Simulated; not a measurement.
Reference: C (Fd-3m), PBE, rigid bands (plane waves, PAW, scalar-relativistic); axes and stresses refer to this cell.

```yaml
crystal:
  lattice:
    - [0.00000, 1.77690, 1.77690]
    - [1.77690, 0.00000, 1.77690]
    - [1.77690, 1.77690, 0.00000]
  atoms:
    - { symbol: C, position: [0.00000, 0.00000, 0.00000] }
    - { symbol: C, position: [0.25000, 0.25000, 0.25000] }
```

- electron conductivity mass = 0.41 mₑ
- Seebeck coefficient, n-type 1e19 cm⁻³ = -365 μV/K
- Seebeck coefficient, p-type 1e19 cm⁻³ = 335 μV/K

Task: After one change the values are electron conductivity mass 0.40 mₑ; Seebeck coefficient, n-type 1e19 cm⁻³ -271 μV/K; Seebeck coefficient, p-type 1e19 cm⁻³ 179 μV/K. Name the change that produced these shifts.
A) biaxial stress in (110) of 22 GPa (compression positive)
B) uniaxial stress along [001] of 11 GPa (compression positive)
C) uniaxial stress along [001] of 33 GPa (compression positive)
D) uniaxial stress along [001] of -11 GPa (compression positive)

Result: C, uniaxial stress along [001] of 33 GPa (compression positive)

Masses are for dilute carriers at 300 K, harmonic means over directions unless an axis is named. Seebeck coefficients are for the stated density at 300 K, with one relaxation time for all states and whether or not that doping can be reached. Spin-orbit coupling is left out unless a row names it. Stresses and pressures are the targets of the relaxation.  The structure type is held under load, also where the real crystal would transform.
